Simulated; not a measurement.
A set of related cells and their work function (top / bottom face where they differ).

Cell A: a slab of Ir (fcc, Fm-3m) cut along (111), 46 atoms, hexagonal cell of 8.21 Å (58.4 Å²), symmetry P3m1 within 0.02 Å, 10.8 Å thick under 16 Å of vacuum, in-plane vectors held at the crystal's; planes from bottom to top: Ir9 × 5 | Cl; added, foreign or displaced atoms, above the top plane: Cl bound to 3 Ir at 2.50 Å; spin state with PBE: run without spin, k-point mesh 5×5×1.
```
CELL_PARAMETERS angstrom
      8.21323     0.00000     0.00000
      4.10661     7.11286     0.00000
      0.00000     0.00000    26.87983
ATOMIC_POSITIONS crystal
  Ir 0.88906 0.22214 0.29958
  Ir 0.22214 0.22214 0.29958
  Ir 0.55562 0.22209 0.29964
  Ir 0.88897 0.55538 0.29977
  Ir 0.22209 0.55562 0.29964
  Ir 0.55562 0.55562 0.29964
  Ir 0.88897 0.88897 0.29977
  Ir 0.22214 0.88906 0.29958
  Ir 0.55538 0.88897 0.29977
  Ir 0.99983 0.99983 0.38104
  Ir 0.33368 0.99983 0.38104
  Ir 0.66651 0.00031 0.38120
  Ir 0.99983 0.33368 0.38104
  Ir 0.33341 0.33341 0.38095
  Ir 0.66652 0.33341 0.38095
  Ir 0.00031 0.66651 0.38120
  Ir 0.33341 0.66652 0.38095
  Ir 0.66651 0.66651 0.38120
  Ir 0.11111 0.11111 0.46329
  Ir 0.44385 0.11108 0.46411
  Ir 0.77840 0.11108 0.46411
  Ir 0.11108 0.44385 0.46411
  Ir 0.44444 0.44444 0.46377
  Ir 0.77840 0.44385 0.46411
  Ir 0.11108 0.77840 0.46411
  Ir 0.44385 0.77840 0.46411
  Ir 0.77778 0.77778 0.46384
  Ir 0.88643 0.22345 0.54774
  Ir 0.22345 0.22345 0.54774
  Ir 0.55523 0.22288 0.54668
  Ir 0.88892 0.55549 0.54657
  Ir 0.22288 0.55523 0.54668
  Ir 0.55523 0.55523 0.54668
  Ir 0.88892 0.88892 0.54657
  Ir 0.22345 0.88643 0.54774
  Ir 0.55549 0.88892 0.54657
  Ir 0.99982 0.99982 0.62819
  Ir 0.33370 0.99982 0.62819
  Ir 0.66885 0.99564 0.62790
  Ir 0.99982 0.33370 0.62819
  Ir 0.32948 0.32948 0.62900
  Ir 0.67437 0.32948 0.62900
  Ir 0.99564 0.66885 0.62790
  Ir 0.32948 0.67437 0.62900
  Ir 0.66885 0.66885 0.62790
  Cl 0.44444 0.44444 0.69952
```

Cell B: a slab of Ir (fcc, Fm-3m) cut along (111), 21 atoms, hexagonal cell of 5.48 Å (26.0 Å²), symmetry P3m1 within 0.02 Å, 10.8 Å thick under 16 Å of vacuum, in-plane vectors held at the crystal's; planes from bottom to top: Ir4 × 5 | Cl; added, foreign or displaced atoms, above the top plane: Cl bound to 3 Ir at 2.52 Å; spin state with PBE: run without spin, k-point mesh 10×10×1.
```
CELL_PARAMETERS angstrom
      5.47549     0.00000     0.00000
      2.73774     4.74191     0.00000
      0.00000     0.00000    26.87983
ATOMIC_POSITIONS crystal
  Ir 0.83333 0.33333 0.29960
  Ir 0.33352 0.33296 0.29949
  Ir 0.83296 0.83352 0.29949
  Ir 0.33352 0.83352 0.29949
  Ir 0.99985 0.00030 0.38102
  Ir 0.50000 0.00000 0.38076
  Ir 0.99985 0.49985 0.38102
  Ir 0.50030 0.49985 0.38102
  Ir 0.16706 0.16647 0.46386
  Ir 0.66647 0.16647 0.46386
  Ir 0.16667 0.66667 0.46382
  Ir 0.66647 0.66706 0.46386
  Ir 0.83333 0.33333 0.55001
  Ir 0.33323 0.33355 0.54617
  Ir 0.83355 0.83323 0.54617
  Ir 0.33323 0.83323 0.54617
  Ir 0.99741 0.00518 0.62909
  Ir 0.50000 0.00000 0.62695
  Ir 0.99741 0.49741 0.62909
  Ir 0.50518 0.49741 0.62909
  Cl 0.16667 0.66667 0.70126
```

Cell C: a slab of Ir (fcc, Fm-3m) cut along (111), 6 atoms, hexagonal cell of 2.74 Å (6.5 Å²), symmetry P3m1 within 0.02 Å, 11.0 Å thick under 16 Å of vacuum, in-plane vectors held at the crystal's; planes from bottom to top: Ir × 5 | Cl; added, foreign or displaced atoms, above the top plane: Cl bound to 3 Ir at 2.69 Å; spin state with PBE: run without spin, k-point mesh 19×19×1.
```yaml
crystal:
  lattice:
    - [2.73774, 0.00000, 0.00000]
    - [1.36887, 2.37095, 0.00000]
    - [0.00000, 0.00000, 26.87983]
  atoms:
    - { symbol: Ir, position: [0.66667, 0.66667, 0.29848] }
    - { symbol: Ir, position: [0.00000, 0.00000, 0.37999] }
    - { symbol: Ir, position: [0.33333, 0.33333, 0.46267] }
    - { symbol: Ir, position: [0.66667, 0.66667, 0.54635] }
    - { symbol: Ir, position: [0.00000, 0.00000, 0.62684] }
    - { symbol: Cl, position: [0.33333, 0.33333, 0.70777] }
```

Plane-wave PAW calculations with the program, its default PAW set, cutoff 420 eV, 500 eV for r2SCAN. The structures are at rest with PBE, within the held lattices; other levels are single points on them. Neutral cells; Fermi-Dirac smearing of at most 0.10 eV in the solids, energies taken to zero width. The lattices are those relaxed with PBE, so at other levels the solids can be strained, which adds to the spread. Larger cells are relaxed from a start prepared with the learned potential CHGNet, on a coarser mesh till forces fall under 0.03 eV/Å, which some starts already meet. Cells are local rest points, mostly with their start's symmetry. Spin-orbit coupling is left out. The d electrons get no Hubbard U. Values are for these cell sizes. A dispersion term ran beside these levels; it doesn't touch the electrons. Vacuum level less Fermi level; the slabs are metallic.

Question: What does r2SCAN give for the work function (top / bottom face where they differ) of each cell (eV)?

Answer: 
```
cell       r2SCAN
----  -----------
A     5.26 / 5.55
B     5.04 / 5.55
C     5.42 / 5.53
```

With r2SCAN the top face's value is lowest for B and highest for C.

Question: How do the other levels compare?

Answer: 
| cell | PBE |
|---|---|
| A | 5.18 / 5.51 |
| B | 4.92 / 5.51 |
| C | 5.19 / 5.49 |

With PBE the top face's value is lowest for B, while A and C are level within the scatter of the clean bottom faces.
